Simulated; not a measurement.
```
CELL_PARAMETERS angstrom
     10.21320    -0.13731    -1.87924
     -0.13594    10.30780     0.02597
     -0.07279     0.01313     5.40967
ATOMIC_POSITIONS crystal
  Si 0.07956 0.24294 0.75274
  Hf 0.14279 0.72846 0.69066
  Hf 0.63730 0.22506 0.71155
  Hf 0.62923 0.73438 0.70100
  Hf 0.36910 0.26519 0.27613
  Hf 0.35955 0.77415 0.24773
  Hf 0.85825 0.27976 0.30141
  Hf 0.86259 0.77879 0.29557
  Hf 0.35222 0.46478 0.75173
  Si 0.39859 0.96256 0.80105
  Hf 0.85164 0.49182 0.79763
  Hf 0.87449 0.98471 0.80694
  Hf 0.14873 0.03043 0.30505
  Hf 0.13059 0.53009 0.20730
  Hf 0.64577 0.02354 0.21382
  Hf 0.62683 0.52475 0.19668
  O  0.02981 0.12836 0.92904
  O  0.02208 0.60192 0.86132
  O  0.53330 0.07973 0.84842
  O  0.52266 0.59151 0.83949
  O  0.46002 0.40518 0.10868
  O  0.48086 0.90827 0.10578
  O  0.96641 0.40938 0.14762
  O  0.96786 0.92421 0.15926
  O  0.47151 0.33430 0.63131
  O  0.46373 0.85508 0.61599
  O  0.96028 0.34918 0.66677
  O  0.98224 0.85825 0.64698
  O  0.05104 0.17668 0.46289
  O  0.01683 0.65394 0.36209
  O  0.54381 0.16130 0.35148
  O  0.52537 0.66133 0.34677
  O  0.20994 0.33254 0.88794
  O  0.27208 0.85949 0.88700
  O  0.71965 0.37578 0.97472
  O  0.73127 0.87592 0.96739
  O  0.27993 0.10446 0.13021
  O  0.26830 0.61426 0.01089
  O  0.77626 0.13469 0.04029
  O  0.76683 0.63237 0.02802
  O  0.29407 0.06136 0.62162
  O  0.26901 0.61821 0.51793
  O  0.78390 0.12803 0.54444
  O  0.76635 0.63064 0.52998
  O  0.23931 0.38293 0.40595
  O  0.20322 0.84305 0.36924
  O  0.72486 0.38437 0.46879
  O  0.72997 0.88182 0.47469
```

Calculation: PBE (plane waves to 420 eV, PAW). Spin–orbit coupling is left out; PBE gaps are too small against experiment. Its k-point mesh 2×2×4, Fermi–Dirac width 0.01 eV.

**Question.** Give the composition and order of this alloy cell, and its volume, bond lengths and gap.

**Answer.** A 48-atom cell of (Hf,Si)O2 started in the monoclinic (baddeleyite) structure, site fractions Hf 0.875, Si 0.125, short-range order +0.02 among the nearest mixed sites of the first mixed sublattice (0 is random, a negative value favours unlike neighbours), space group P1 at the end.
- volume per atom = 11.83 Å³
- Hf–O bonds (within 1.22 times the sum of covalent radii) = 2.168 Å on average, from 1.942 to 2.914 (96)
- O–Si bonds (within 1.22 times the sum of covalent radii) = 1.719 Å on average, from 1.649 to 1.804 (9)
- check of the structure type = not passed: over a tenth of the atoms count other neighbours than the ideal type within 1.2 times their shortest bond (scaled by covalent radii), so no mixing enthalpy is given
- PBE gap over the mesh and listed points off it = 3.58 eV
